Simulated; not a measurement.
Convergence test for a (101) slab of NiSi2 (cut from a parent of space group no. 225; 24 atoms in the cell)

```
NiSi2
1.0
    5.41000     0.00000     0.00000
    0.00000     7.65090     0.00000
    0.00000     0.00000    19.73810
Si Ni
16 8
Direct
  0.75909   0.36977   0.45293
  0.23876   0.37704   0.45119
  0.25532   0.11760   0.35874
  0.74802   0.13045   0.35234
  0.73842   0.87618   0.45224
  0.24352   0.88382   0.44923
  0.25076   0.62058   0.35291
  0.74318   0.62459   0.35536
  0.75966   0.87635   0.64594
  0.25820   0.86509   0.64216
  0.24783   0.62872   0.54217
  0.75689   0.61946   0.54915
  0.74363   0.38211   0.64424
  0.26783   0.37664   0.64715
  0.24446   0.13233   0.55096
  0.74805   0.11362   0.54813
  0.00660   0.63104   0.45029
  0.49537   0.37466   0.35666
  0.00583   0.12825   0.45307
  0.50294   0.87019   0.35738
  0.00625   0.12666   0.64619
  0.50391   0.87321   0.54763
  0.98105   0.62248   0.64284
  0.49444   0.37916   0.55110
```

Computed with LDA (PW92), PAW files made with PBE (plane waves).

The starting cell has typed, rounded lattice constants, without a prior relaxation at this level. The slab is cut from that crystal, and its faces are unrelaxed. Its atoms were displaced at random. Spin polarisation is off. In the base run, forces exceed 1 eV/Å. Without a gap this mesh is coarse (it stands for a supercell whose shortest in-plane vector is 15 Å).

Held fixed: kpoints.mp_grid.grid = 3 2 1; hamiltonian.xc = lda; hamiltonian.pseudopotentials = {kind: paw} (the program's default PAW files); scf.occupations.method = gaussian; scf.occupations.width = 0.0073 Ry; efield.axis = 3; efield.dipole_correction = true.

One setting was refined from run 1 to run 12; energies are per atom, relative to the last run.

```
run  ΔF (meV/atom)  largest force (eV/Å)  plane waves  iterations
---  -------------  --------------------  -----------  ----------
1          15894.9                 2.831         4103          15
2           4137.6                 1.772         5593          14
3            980.1                 1.745         7281          13
4            167.2                 1.817         9457          13
5             28.0                 1.827        11333          13
6              3.4                 1.828        13763          13
7             1.48                 1.829        16015          13
8             1.13                 1.829        19795          13
9             0.82                 1.829        23667          13
10            0.34                 1.830        29265          13
11            0.05                 1.830        36877          13
12            0.00                 1.830        45125          13
```

Task: Which keyword was swept, and over roughly which values? (The cell and the plane-wave counts tell.)

Result: basis.ecutwfc, over 12.5 Ry, 15.4 Ry, 18.4 Ry, 21.7 Ry, 24.6 Ry, 27.9 Ry, 30.9 Ry, 35.6 Ry, 40.1 Ry, 46.3 Ry, 54 Ry, 61.7 Ry.

Keys are those of the program.
